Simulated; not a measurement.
Several settings converged on PbI2 (P3m1, 6 atoms in the cell)

```yaml
crystal:
  lattice:
    - [4.64093, 0.00000, 0.00000]
    - [-2.32046, 4.01916, 0.00000]
    - [0.00000, 0.00000, 14.62399]
  atoms:
    - { symbol: Pb, position: [0.66667, 0.33333, 0.50352] }
    - { symbol: Pb, position: [0.33333, 0.66667, 0.00010] }
    - { symbol: I, position: [0.66667, 0.33333, 0.87135] }
    - { symbol: I, position: [0.33333, 0.66667, 0.37135] }
    - { symbol: I, position: [0.00000, 0.00000, 0.12855] }
    - { symbol: I, position: [0.00000, 0.00000, 0.62855] }
```

Base method: LDA (PW92), default PAW files made with PBE (plane waves).

Base settings: basis.ecutwfc = 420 eV; kpoints.mp_grid.grid = 5 5 1; hamiltonian.xc = lda; hamiltonian.pseudopotentials = {kind: paw} (the program's default PAW files); scf.occupations.method = fermi_dirac; scf.occupations.width = 0.02 eV.

The count of work is k-points × plane waves × bands × iterations; it is no time. Core times come from one kind of shared machine, to one figure; runs under 30 s give none.

**The cutoff for other potential files**

Level: DFT, LDA (PW92), plane waves, harder PAW files (source: dft) made with PBE.

In this ladder: hamiltonian.pseudopotentials = {kind: paw, source: dft}.

The second cell is the first with its lattice scaled by 0.98.

The mesh stays at the base's, so the ladder's end is converged at best in this setting alone.

The first pressure column holds the program's estimate of the finite-basis (Pulay) stress, which hides part of the cutoff error; the other is without it.

Only quantities that move along the ladder and can be compared are tabulated.

| basis.ecutwfc | free energy less the last step's (meV/atom) | energy of the compressed cell less the first (meV/atom) | pressure (GPa) | pressure without the Pulay estimate (GPa) | largest difference of a force vector from the last step's (eV/Å) | count of work / last |
|---|---|---|---|---|---|---|
| 260 eV | 11479.75 | -61.29 | -2.91 | -204.33 | 0.106 | 0.10 |
| 320 eV | 1958.62 | -39.77 | -2.33 | -47.17 | 0.015 | 0.15 |
| 405 eV | 122.76 | -28.77 | -2.25 | -6.36 | 0.000 | 0.21 |
| 495 eV | 3.82 | -26.82 | -2.23 | -2.40 | 0.000 | 0.28 |
| 580 eV | 0.59 | -26.85 | -2.23 | -2.24 | 0.000 | 0.35 |
| 695 eV | 0.38 | -26.85 | -2.23 | -2.23 | 0.000 | 0.46 |
| 870 eV | 0.14 | -26.85 | -2.23 | -2.23 | 0.000 | 0.65 |
| 1160 eV | 0.00 | -26.85 | -2.23 | -2.23 | 0.000 | 1.0 |

Coarsest basis.ecutwfc that holds the pressure within 0.5 GPa of the last step, with all finer ones: 320 eV, at 0.15 of the last step's count of work; the step before is off by 0.68 GPa.

Coarsest basis.ecutwfc that holds the energy of the compressed cell less the first within 0.5 meV/atom of the last step, with all finer ones: 495 eV, at 0.28 of the last step's count of work; the step before is off by 1.9 meV/atom.

Coarsest basis.ecutwfc that holds the free energy within 1 meV/atom of the last step, with all finer ones: 580 eV, at 0.35 of the last step's count of work; the step before is off by 3.8 meV/atom.

The energy difference between the two cells stays within 1 meV/atom of the last step's from 495 eV on, the total only from 580 eV on: much of the error is common to both cells and cancels.

At the lowest cutoff the pressure without the Pulay estimate lies 202 GPa under the last step's, the usual sign of Pulay stress in an incomplete plane-wave basis.

**The relaxed cell against the cutoff**

On PbI2 (P6_3mc, 6 atoms in the cell): atoms on their sites.

In this ladder: relax = cell and atoms.

The mesh stays at the base's, so the ladder's end is converged at best in this setting alone.

Only quantities that move along the ladder and can be compared are tabulated.

| basis.ecutwfc | relaxed volume (Å³/atom) | relaxation steps | core time / last (rough) |
|---|---|---|---|
| 295 eV | 39.301 | 23 | 0.7 |
| 355 eV | 39.451 | 7 | 0.3 |
| 420 eV | 39.359 | 7 | 0.3 |
| 505 eV | 39.332 | 7 | 0.4 |
| 630 eV | 39.315 | 8 | 0.7 |
| 840 eV | 39.310 | 8 | 1 |

Coarsest basis.ecutwfc that holds the relaxed volume within 0.079 Å³/atom of the last step, with all finer ones: 420 eV, at about 0.3 of the last step's time; the step before is off by 0.14 Å³/atom.

On the base run: the starting cell comes from a database of computed structures (which also holds hypothetical and non-ambient phases and stackings), without a prior relaxation at this level. Its lattice was rescaled by up to half a per cent. One atom was moved a little off its site on purpose.

Left out of this page: 2 runs of the series stopped by limits of time or memory.

Keys are those of the program.
